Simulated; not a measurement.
Here is the system:

```
CELL_PARAMETERS angstrom
      4.16983     0.00000     0.00000
      0.00000     4.16983     0.00000
      2.08491    -2.08491     2.98407
ATOMIC_POSITIONS crystal
  Cd 0.00000 0.00000 0.00000
  S  0.75000 0.75000 0.50000
```

No spin polarisation.

The values are results of PBE (plane waves to 420 eV, PAW, no spin-orbit coupling), not measurements. Γ-centred 10×10×10 mesh, Fermi–Dirac width 0.05 eV.

Task: What valence-band top at Γ (three highest levels, from the VBM) does the calculation give?

Result: 0.00, 0.00, -0.04 eV.

Task: What pressure (mean of the normal stresses, compression positive) does the calculation give?

Result: 0.16 GPa.

The levels and masses belong to the bands next to the band gap. The cells carry an imposed strain or load. Whether these cells are dynamically stable was not tested. The cell was made from CdS in the zinc blende structure (space group F-43m, No. 216) by this change: biaxial strain −0.50 %, plane normal [001], relaxed out of plane.

The program is a first-principles code.
